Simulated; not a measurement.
**By hand: formation energy of MgSe (wurtzite, P6₃mc) from the elements**

Consider the formation energy of MgSe (wurtzite, P6₃mc) from the elements. Reaction: Se (P3₁21) + Mg (hcp) → MgSe (wurtzite). Negative: the products are lower in energy. The value is per atom of the solid.

MgSe (wurtzite, P6₃mc), 4 atoms in the cell; this is a cell whose start was taken from, or built on, an entry of a structure database, and that this text hasn't matched to a measured one. Conventional cell: a = 4.199 Å, b = 4.199 Å, c = 6.773 Å, α = 90.00°, β = 90.00°, γ = 120.00°.

Setting: static, neutral cells (PAW) whose structures rest at the PBE+D3(BJ) level. The program runs with its default PAW set. Other levels take these structures. The lattices are those relaxed with PBE+D3(BJ), so at other levels the solids can be strained, which adds to the spread. A dispersion term (D3(BJ), or D4 for r2SCAN) was computed beside these levels and is taken off wherever the name lacks it.

Total energies of the cells in eV, at zero smearing width. They compare only within one column; the weights balance every element.

```tsv
cell	atoms	weight	PBE	LDA
MgSe (wurtzite)	4	+3/2	-14790.78004	-14574.68819
Se (P3₁21)	3	−1	-16407.14960	-16149.75143
Mg (hcp)	2	−3/2	-3847.59020	-3803.20682
```

PBE: 3/2 × (-14790.78004) − (-16407.14960) − 3/2 × (-3847.59020) = -7.635 eV; dividing by 6 atoms gives -1.27 eV/atom.

LDA: 3/2 × (-14574.68819) − (-16149.75143) − 3/2 × (-3803.20682) = -7.471 eV; dividing by 6 atoms gives -1.25 eV/atom.

What follows from the PBE value: A formula unit of MgSe has 2 atoms, so it forms with -1.2725 × 2 = -2.545 eV, or -245.6 kJ/mol at 96.485 kJ/mol per eV.
